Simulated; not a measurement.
CrGa4 (Im-3m), PBEsol, DFPT electron-phonon coupling, linearised Boltzmann equation: phonon-limited resistivity 22.0 μΩ·cm at 300 K, Drude plasma energy 1.40 eV.

### Question
What is the classical skin depth at 100 GHz (nonmagnetic, μ₀ = 1.257×10⁻⁶ H/m)?

### Answer
δ = √(ρ/(π f μ₀)) = 747 nm.

### Question
What Drude relaxation time do resistivity and plasma energy imply?

### Answer
ω_p = 2.13e15 s⁻¹, so τ = 1/(ε₀ ω_p² ρ) = 113 fs, a damping ħ/τ of 5.80 meV.

A metal at this level (no band gap). Only scattering by harmonic phonons is included (no impurities, grain boundaries, electron-electron scattering or thermal expansion). Spin-orbit coupling is left out. Few carriers conduct, so the values hang on small band overlaps. The run warned that the eigensolver left some states short of its tolerance. Halving the electron mesh (20x20x20) moves the resistivity by up to 4 % at 300 K. Smearing 0.20 eV; phonons on a 4x4x4 q mesh, which this run doesn't test.

Computed structure with no diffraction record at hand here (it may be known, metastable or hypothetical): CrGa4 (Im-3m). Treated as nonmagnetic (a ferromagnetic start lost its moment, other orders weren't tried): CrGa4 (Im-3m).
